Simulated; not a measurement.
The starting structures come from a database of crystals and need not be the phases stable at ambient conditions.

Input:

```
CELL_PARAMETERS angstrom
      4.20360     0.00000     0.00000
     -2.10180     3.64043     0.00000
      2.10180     1.21348     3.43223
ATOMIC_POSITIONS crystal
  Mg 0.00000 0.00000 0.00000
  Te 0.00000 0.50000 0.50000
```

Space group of this cell: Fm-3m, rock salt. The cell is taken as given; by PBEsol its mean pressure is -1.0 GPa.

Computed with PBEsol (plane waves, PAW).

The current runs along the normal of the first two printed vectors; no spin-orbit coupling. Scaled by the factor s: both lengths across the current (ions clamped). Meshes 10×10×10 and 12×12 across the current in all rows.

```tsv
s	mean pressure (GPa)	slowest mid-gap decay constant κ (1/Å)
0.98	1.1	?
1.00	-1.0	0.073
1.02	-2.6	0.059
```

**Question.** Take the slope of the slowest mid-gap decay constant κ against ln s from the two given rows, extrapolate to s = 0.98, and say what the run there gives.

**Answer.** Slope = (0.059 − 0.073) / ln 1.02 = -0.707 1/Å. The line gives 0.073 + (-0.707) × ln 0.98 = 0.087 1/Å. The run gives about 0.10 1/Å, above the line. The energies were sampled in steps of 0.05 eV, and near mid-gap the slowest state there changes from the zone centre to the zone edge across the current, so the excess is only rough.
